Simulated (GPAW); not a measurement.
GPAW run on a (111) slab of Cd (cut from a parent of space group no. 194; 10 atoms in the cell): self-consistent single point.

Method of the run: revPBE-D3(BJ)+ATM, GPAW PAW datasets revPBE (gpaw-data 1.0.1) (plane waves; GPAW 25.7.0).

```yaml
crystal:
  lattice:
    - [5.14113, 0.00000, 0.00000]
    - [-2.57057, 6.08899, 0.00000]
    - [0.00000, 0.00000, 16.45580]
  atoms:
    - { symbol: Cd, position: [0.62087, 0.25215, 0.30384] }
    - { symbol: Cd, position: [0.52268, 0.72245, 0.34743] }
    - { symbol: Cd, position: [0.09116, 0.19275, 0.39102] }
    - { symbol: Cd, position: [0.99298, 0.66304, 0.43461] }
    - { symbol: Cd, position: [0.56146, 0.13334, 0.47820] }
    - { symbol: Cd, position: [0.46327, 0.60363, 0.52179] }
    - { symbol: Cd, position: [0.03176, 0.07393, 0.56539] }
    - { symbol: Cd, position: [0.93357, 0.54422, 0.60898] }
    - { symbol: Cd, position: [0.50205, 0.01452, 0.65257] }
    - { symbol: Cd, position: [0.40387, 0.48482, 0.69616] }
```

Reference input (self-consistent single point, DFT PBE, plane waves, GPAW PAW datasets PBE (gpaw-data 1.0.1)): mode = pw; ecut = 600 eV; xc = PBE; kpts = 4 3 1; mesh shift (steps) = 0 0 0; occupations.name = methfessel-paxton; occupations.width = 0.136 eV; occupations.order = 0; nbands = -16; convergence.forces = 0.001 eV/Å; symmetry.symmorphic = false; symmetry.tolerance = 0.0005. This run's input differs from it in these lines:

```diff
@@ -1,3 +1,5 @@
 from ase import Atoms
+from ase.calculators.mixing import SumCalculator
 from ase.units import GPa
+from dftd3.ase import DFTD3
 from gpaw import GPAW
@@ -21,3 +23,3 @@
 calc = GPAW(mode={'name': 'pw', 'ecut': 600},
-            xc='PBE',
+            xc='revPBE',
             kpts={'size': (4, 3, 1), 'gamma': True},
@@ -30,3 +32,5 @@
 
-atoms.calc = calc
+disp = DFTD3(damping='d3bj', params_tweaks={'method': 'revpbe', 'atm': True})
+
+atoms.calc = SumCalculator([calc, disp])
```

Its files differ too (potentials: GPAW PAW datasets revPBE (gpaw-data 1.0.1)).

Log, with long lists cut:

```
     iter     time        total  log10-change:
                         energy   eigst   dens  force
iter:   1 --:--:--    -4.196753
iter:   2 --:--:--    -4.181428   -1.83  -1.51
iter:   3 --:--:--    -4.184894c  -1.46  -1.53
iter:   4 --:--:--    -4.111169   -3.23  -2.06
iter:   5 --:--:--    -4.027836   -3.00  -2.12
iter:   6 --:--:--    -4.016765   -3.97  -2.50
iter:   7 --:--:--    -3.998519c  -3.64  -2.60
iter:   8 --:--:--    -3.997942c  -4.44  -2.95
iter:   9 --:--:--    -3.997285c  -4.69  -3.05
iter:  10 --:--:--    -3.997253c  -4.87  -3.36
iter:  11 --:--:--    -3.997180c  -5.55  -3.54
iter:  12 --:--:--    -3.997262c  -5.71  -3.62
iter:  13 --:--:--    -3.997236c  -6.44  -3.61
iter:  14 --:--:--    -3.997146c  -6.04  -3.70
iter:  15 --:--:--    -3.997111c  -6.87  -4.10c
iter:  16 --:--:--    -3.997108c  -7.54c -4.18c
iter:  17 --:--:--    -3.997090c  -7.19  -4.21c
iter:  18 --:--:--    -3.997090c  -7.96c -4.48c -2.21
iter:  19 --:--:--    -3.997097c  -7.98c -4.53c -2.69
iter:  20 --:--:--    -3.997098c  -8.11c -4.81c -2.53
iter:  21 --:--:--    -3.997096c  -8.64c -4.97c -3.01c
Converged after 21 iterations.

Dipole moment: (4.170387, -17.963087, 0.000002) |e|*Ang

Energy contributions relative to reference atoms: (reference = -1521793.107146)

Kinetic:        +62.894295
Potential:      -51.008060
External:        +0.000000
XC:             -16.968886
Entropy (-ST):   -0.028813
Local:           +1.099961
SIC:             +0.000000
--------------------------
Free energy:     -4.011503
Extrapolated:    -3.997096

Showing only first 2 kpts
 Kpt  Band  Eigenvalues  Occupancy
  0    58      0.55215    2.00000
  0    59      0.68597    1.99957
  0    60      1.63219    0.00000
  0    61      1.72789    0.00000

  1    58      0.70494    1.99910
  1    59      1.62744    0.00000
  1    60      1.86500    0.00000
  1    61      2.06974    0.00000

Fermi level: 1.02432

No gap
   [... lines left out ...]
  4 Cd   -0.14484    0.02697    0.10074
  5 Cd    0.14481   -0.02706   -0.10035
  6 Cd   -0.05617   -0.04128    0.39277
  7 Cd    0.07420   -0.06073    0.37131
  8 Cd   -0.09883   -0.11223    0.31573
  9 Cd    0.05100   -0.06472    0.21035

Stress tensor:
    -0.007815     0.001285    -0.000150
     0.001285     0.002676     0.002559
    -0.000150     0.002559    -0.009746
Stress (GPa, Voigt): [ 0.5036  2.0918 -0.5307  0.3967 -0.027   0.22  ]
```

The run converged in 21 iterations. GPAW prints stress with tension positive. The energies, the forces and the "Stress tensor" block in the log are revPBE alone, without the dispersion term; the last line, the stress in GPa, includes it. With dispersion the energy is -9.476 eV. Against the reference run the largest force, dispersion included, goes from 0.359 to 0.292 eV/Å.

The starting cell comes from a database of computed structures (which also holds hypothetical and non-ambient phases and stackings), without a prior relaxation at this level. The slab is cut from that crystal, and its faces are unrelaxed. Its lattice was rescaled in the plane by a random factor within 2.5 % of one.

Cost on one core of a shared machine: roughly 3 min.
